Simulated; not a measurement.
## ZrSe2: isotropic strain −2.11 %

Take ZrSe₂ in the CdI2 type structure (space group P-3m1, No. 164; a = 3.6599 Å, c = 5.8413 Å; layered, stacked along the Cartesian z axis; relaxed with 0.1 eV smearing) as the base.

Modification: the cell is scaled by 0.9789 in all directions, atoms relaxed at fixed cell.

Calculations: PBEsol-D3(BJ) (PAW; 420 eV plane waves; no spin-orbit coupling). k-mesh 18×18×10 (Γ-centred); smearing 0.1 eV (Fermi–Dirac).

The volume per atom falls by 1.40 Å³, from 22.59 Å³ to 21.19 Å³ and the space group remains P-3m1 (No. 164). The energy rises by 15 meV/atom and the pressure (mean of the normal stresses, compression positive) goes from zero to 3.6 GPa. The band gap remains zero and the largest internal atomic displacement amounts to 0.055 Å.

Whether these cells are dynamically stable was not tested. The final runs are not spin-polarised. The zero gap and the short base cell are results of this level of theory: at ambient pressure, real ZrSe2 is a semiconductor with clearly larger a and c, so the unstrained cell here is already denser than the real crystal.
